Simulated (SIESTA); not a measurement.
Input and output of a relaxation of the atoms for a tetragonal layered form of SnSe (P4/nmm, lowered to P4mm by the displaced atom; 4 atoms in the cell) (SIESTA).

Method: LDA PW92, numerical atomic orbitals TZP, PseudoDojo LDA standard norm-conserving potentials (rewritten from UPF to PSML) (SIESTA 5.4.2).

The change in words: one atom moved by 0.15 angstrom; MD.TypeOfRun: default → Broyden; MD.Steps: default → 40; MD.MaxForceTol: default → 0.03 eV/Ang. Reference geometry:
```xyz
4
Lattice="4.2982 0.0000 0.0000 0.0000 4.2982 0.0000 0.0000 0.0000 11.0237" Properties=species:S:1:pos:R:3 pbc="T T T"
Sn     2.1491     0.0000     4.1033
Sn     0.0000     2.1491     6.9203
Se     2.1491     0.0000     6.7910
Se     0.0000     2.1491     4.2326
```

Reference input (self-consistent single point, DFT, LDA PW92, numerical atomic orbitals TZP, PseudoDojo LDA standard norm-conserving potentials (rewritten from UPF to PSML)): XC.functional = LDA; XC.authors = PW92; potentials = PseudoDojo LDA standard; PAO.BasisSize = TZP; PAO.EnergyShift = 0.01 Ry; MeshCutoff = 300 Ry; kgrid.MonkhorstPack = 6 6 3; OccupationFunction = FD; ElectronicTemperature = 580.23 K; MaxSCFIterations = 150; SCF.Mixer.Method = Pulay; SCF.Mixer.Weight = 0.1. This run's input differs from it in these lines:

```diff
@@ -18,3 +18,3 @@
 %block AtomicCoordinatesAndAtomicSpecies
-     0.500000000    0.000000000    0.372230000  1
+     0.500000000    0.000000000    0.385837000  1
      0.000000000    0.500000000    0.627770000  1
@@ -43,2 +43,5 @@
 Diag.ParallelOverK           true
+MD.TypeOfRun                 Broyden
+MD.Steps                     40
+MD.MaxForceTol               0.03 eV/Ang
 WriteForces                  true
```

Output (repeated stretches shortened):

```
        iscf     Eharris(eV)        E_KS(eV)     FreeEng(eV)     dDmax    Ef(eV) dHmax(eV)
   scf:    1   -10871.770916   -10867.127599   -10867.127599  0.991643 -3.374323  5.098483
   scf:    2   -10867.716389   -10867.439198   -10867.439198  0.018562 -3.460807  3.905136
   scf:    3   -10867.983552   -10867.788439   -10867.788439  0.045166 -3.671137  1.655429
   scf:    4   -10867.856260   -10867.836721   -10867.836722  0.025415 -3.748227  0.619548
   scf:    5   -10867.839604   -10867.840556   -10867.840556  0.006319 -3.742206  0.504604
   [... 4 lines left out ...]
   scf:   10   -10867.852381   -10867.852380   -10867.852380  0.000142 -3.725786  0.004499
   scf:   11   -10867.852378   -10867.852380   -10867.852380  0.000135 -3.726332  0.003184
   scf:   12   -10867.852380   -10867.852380   -10867.852380  0.000056 -3.726182  0.000237
   scf:   13   -10867.852380   -10867.852380   -10867.852380  0.000007 -3.726190  0.000059
SCF Convergence by DM+H criterion
max |DM_out - DM_in|         :     0.0000071841
max |H_out - H_in|      (eV) :     0.0000594481
SCF cycle converged after 13 iterations

Using DM_out to compute the final energy and forces

siesta: E_KS(eV) =           -10867.8524

siesta: E_KS - E_eggbox =    -10867.8524

siesta: Atomic forces (eV/Ang):
     1    0.000000    0.000000   -1.602078
     2   -0.000000   -0.000000    0.103760
     3    0.000000    0.000000    1.596721
     4    0.000000    0.000000   -0.101039
   Tot    0.000000    0.000000   -0.002636
   Max    1.602078
   Res    0.654290    sqrt( Sum f_i^2 / 3N )
   Max    1.602078    constrained

Stress tensor Voigt[x,y,z,yz,xz,xy] (kbar):       16.62       16.62      -33.98        0.00       -0.00        0.00
(Free)E + p*V (eV/cell)   -10867.8209
   [... lines left out ...]
outcell: Cell volume (Ang**3)        :    203.6556
        iscf     Eharris(eV)        E_KS(eV)     FreeEng(eV)     dDmax    Ef(eV) dHmax(eV)
siesta: FreeEng =    -10867.987893
siesta: Cell volume =        203.655573 Ang**3
siesta:         -13.42633924        -13.43195470  kBar
   [... lines left out ...]

mulliken: Qtot =       60.000

Mulliken Atomic Populations:
Atom #   charge [q] valence [e]  Species
     1    -0.222794   14.222794  Sn
     2    -0.222821   14.222821  Sn
     3     0.222828   15.777172  Se
     4     0.222787   15.777213  Se
 Total     0.000000

siesta: Electric dipole (a.u.)  =   -0.000000   -0.000000   -0.000172
siesta: Electric dipole (Debye) =   -0.000000   -0.000000   -0.000438
```

The run converged, with the cell held fixed. The atom was moved along c only, so symmetry kept every atom on its fourfold axis: the result isn't tested against in-plane distortions, such as the polar one known for single SnSe layers.

Summary of the result:
```
Item                                                       Value
------------------------------------------------  --------------
Free energy E − TS                                -10867.9879 eV
Top of the valence band (on the code's own zero)        -4.49 eV
Gap on the k-point mesh                                  1.56 eV
Pressure                                               -1.34 GPa
Relaxation steps                                              10
```

The starting cell comes from a database of computed structures (which also holds hypothetical and non-ambient phases and stackings), without a prior relaxation at this level. It holds one flat SnSe double layer with wide empty space along c, and isn't the orthorhombic (Pnma) SnSe found at ambient conditions, so the gap and pressure aren't those of ordinary bulk SnSe. Its lattice was rescaled by up to half a per cent. For this run, on top of that: one atom moved by 0.15 angstrom. Values carry the incompleteness of an atom-centred basis. The Mulliken charges (Sn negative, Se positive) have the wrong sign for the bond's polarity, since Se is the more electronegative: they're an artefact of how Mulliken's scheme shares out overlapping, diffuse orbitals.

Cost on one core of a shared machine: roughly 5 min.
